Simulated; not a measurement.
## Mo, response to strain

Start from Mo in the bcc (W type) structure (space group Im-3m, No. 229; a = 3.161 Å; relaxed with 0.1 eV smearing). Axes: x, y, z lie along the cube axes.

Strains are applied to the cell and any free atomic positions relax; under biaxial strain the out-of-plane vector relaxes too.

Level of theory: Kohn–Sham DFT with the PBE functional, run with PAW and 420 eV plane waves, spin-orbit coupling left out, earlier PAW set.

Notes on the quantities. energy relative to the base: free energy F; pressure: mean of the normal stresses, compression positive.

```tsv
variant	energy relative to the base	shortest interatomic distance	pressure	space group
base	0 meV/atom	273.8 pm	0.0 GPa	Im-3m (No. 229)
biaxial strain −3.71 %, plane normal [001], relaxed out of plane	+73 meV/atom	269.9 pm	13.7 GPa	I4/mmm (No. 139)
biaxial strain −2.89 %, plane normal [001], relaxed out of plane	+44 meV/atom	270.6 pm	10.5 GPa	I4/mmm (No. 139)
biaxial strain −1.76 %, plane normal [111], relaxed out of plane	+12 meV/atom	270.1 pm	4.8 GPa	R-3m (No. 166)
isotropic strain −5.29 %	+0.382 eV/atom	259.3 pm	59.1 GPa	Im-3m (No. 229)
isotropic strain +0.18 %	+0.4 meV/atom	274.3 pm	-1.4 GPa	Im-3m (No. 229)
uniaxial strain ε_zz = −0.75 %	+1.3 meV/atom	273.1 pm	2.0 GPa	I4/mmm (No. 139)
uniaxial strain ε_zz = −0.19 %	+0.1 meV/atom	273.6 pm	0.5 GPa	I4/mmm (No. 139)
tensor shear ε_xz = +0.68 %	+0.9 meV/atom	272.5 pm	0.0 GPa	Fmmm (No. 69)
tensor shear ε_yz = −3.10 %	+19 meV/atom	268.1 pm	0.7 GPa	Fmmm (No. 69)
```

Whether these cells are dynamically stable was not tested. The final runs are not spin-polarised.
